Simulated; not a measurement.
Structures of equal composition on the (000-1) surface of wurtzite AlN (N plane on top): 2x2 Al adatom at H3; 2x2 Al adatom at T1. The slabs share one bottom face, and each structure is named by its start. These are constructed structures in small cells; real faces may alloy, dewet or reconstruct in larger ones, and not all known structures of the face are among them. Slabs of about 13 Å, Fermi-Dirac smearing of 0.025 eV. Bottom of the slabs: H caps on 3 of 4 sites. Gaps are those of the whole slab, with both faces and the field across it, not of the top face alone. Relaxed from the named starts with such symmetry as they have, on meshes of like density; energies extrapolated to zero smearing; spin only where a row says so; no spin-orbit coupling, no U. Brackets mark spin-polarised runs, whose order is one that fits the cell. Where a second, spin-polarised start was run, the lower counts.

All values below come from PBE (plane waves to 420 eV, PAW).

Q: Rank these by energy per 1x1 cell (lowest first), as PBE gives it.

A: 2x2 Al adatom at H3 (0.000 eV, gap 0.31 eV on the mesh), 2x2 Al adatom at T1 (0.778 eV [spin, 2.0 μB a 2x2 cell], no gap on the mesh)
